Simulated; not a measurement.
The parent structure is GaAs in the zinc blende structure (space group F-43m, No. 216).

```yaml
crystal:
  lattice:
    - [0.00000, 2.87279, 2.87279]
    - [2.87279, 0.00000, 2.87279]
    - [2.87279, 2.87279, 0.00000]
  atoms:
    - { symbol: Ga, position: [0.00000, 0.00000, 0.00000] }
    - { symbol: As, position: [0.25000, 0.25000, 0.25000] }
```

Cartesian axes are those of the cell as printed.

The values are results of an electronic-structure code, PBE, PAW, cutoff 420 eV, no spin-orbit coupling, not measurements.

Base values:

| Property | Result |
|---|---|
| Pressure | 0.00 GPa |
| Band gap | 0.16 eV |
| Valence-band top at Γ | 0.00, 0.00, 0.00 eV |

One thing is altered: compressive biaxial strain of 1.67 % in the plane normal to [111], as in epitaxy on a mismatched substrate; the out-of-plane cell vector and the atoms relax.

Problem. Predict the new pressure.

Solution. The pressure (mean of the normal stresses, compression positive) goes from zero to 1.73 GPa.

Problem. How does this affect the band gap?

Solution. The band gap goes up by 0.12 eV to 0.28 eV.

Problem. What happens to the energy relative to the base?

Solution. The energy grows by 6.2 meV/atom.

Problem. Predict the new valence-band top at Γ.

Solution. The valence-band top at Γ (three highest levels, from the VBM) changes from 0.00, 0.00, 0.00 eV to 0.00, 0.00, -0.19 eV.

No phonon test of stability was made. The zero or small gap of GaAs can change with the level of theory.
